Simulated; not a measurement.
Worked calculations on one periodic cell of amorphous Ti$_{30}$O$_{60}$: Ti30O60, 90 atoms, volume 1210.8 Å³, made by a melt-quench on the CHGNet potential and relaxed with DFT. O atoms were pushed apart under 1.9 Å during the dynamics, to hinder bonds among them. It is a model cell: composition and starting density were chosen by hand, and all elements were melted together. Cycles of charging were run to anneal it. The numbers are results of PBE, scalar-relativistic without spin-orbit coupling (plane waves to 420 eV, PAW), not measurements. Sampling: a 2×2×2 Γ-centred mesh; Fermi-Dirac width 0.02 eV; no spin polarisation. Its volume was held where the quench left it, its shape was free, and it stands at a mean pressure of 1.9 GPa with stress components up to 1.9 GPa; the relaxation ran on the zone centre alone. Its density went from a set 3.29 to 3.29 g/cm³. The cell is small and was quenched far faster than a real film, so it is one sample of the glass.

Problem. Count formal charges (Ti +4, O -2). What does the count lead one to expect at the Fermi level, and what does the calculation give?

Solution. 30 × (+4) + 60 × (-2) = 0. The charges balance, so the anion-derived valence states can be full and a gap can open. On this mesh the highest filled and lowest empty level lie 2.76 eV apart, the PBE gap of this cell, with a localised state at one edge or both.

Four energies for an added electron at PBE on the zone centre alone (charged cells in a uniform background, spin-polarised): neutral at the neutral geometry -109151.757 eV; charged at the neutral geometry -109143.766 eV; charged and relaxed -109143.844 eV; neutral at the charged geometry -109151.630 eV.

Problem. Find the two relaxation energies and their sum, the reorganisation energy.

Solution. On charging: -109143.766 − (-109143.844) = 0.078 eV. On discharging: -109151.630 − (-109151.757) = 0.127 eV. The sum is 0.205 eV. The carrier's level spreads over 14 of the 90 atoms' worth, so it counts as partly localised, most on one Ti atom with neighbours O 1.83 Å, O 1.85 Å, O 1.96 Å, O 1.99 Å, O 2.17 Å, O 2.29 Å (neutral geometry). The values are uncorrected: the image energy of a point charge in this cell, 2.84 × 14.40 / (2 × 10.7) = 1.9 eV before screening, is screened by electrons alone at the fixed geometry and by ions too after relaxing, and the carrier can be spread before it relaxes, so each term can be off by up to that value times 1/ε∞, some tenths of an eV. PBE's self-interaction favours spread-out carriers, so a hybrid can localise more.

Four energies for a hole at PBE on the zone centre alone (charged cells in a uniform background, spin-polarised): neutral at the neutral geometry -109151.757 eV; charged at the neutral geometry -109156.812 eV; charged and relaxed -109157.089 eV; neutral at the charged geometry -109150.876 eV.

Problem. Find the two relaxation energies and their sum, the reorganisation energy.

Solution. On charging: -109156.812 − (-109157.089) = 0.277 eV. On discharging: -109150.876 − (-109151.757) = 0.881 eV. The sum is 1.158 eV. The carrier's level spreads over 4 of the 90 atoms' worth, so it counts as localised, most on one O atom with neighbours Ti 1.76 Å, Ti 1.85 Å (neutral geometry). The values are uncorrected: the image energy of a point charge in this cell, 2.84 × 14.40 / (2 × 10.7) = 1.9 eV before screening, is screened by electrons alone at the fixed geometry and by ions too after relaxing, and the carrier can be spread before it relaxes, so each term can be off by up to that value times 1/ε∞, some tenths of an eV. PBE's self-interaction favours spread-out carriers, so a hybrid can localise more.

The cell was scaled and its atoms relaxed again at each volume (the zone centre alone): 1138.1 Å³, 4.95 GPa; 1210.8 Å³, 1.91 GPa; 1283.4 Å³, -0.31 GPa.

Problem. Estimate the bulk modulus over this range from B = −dP/d ln V.

Solution. Between the ends: −(-0.31 − 4.95) / ln(1283.4/1138.1) = 44 GPa, a mean over the range at 0 K with the atoms relaxed.
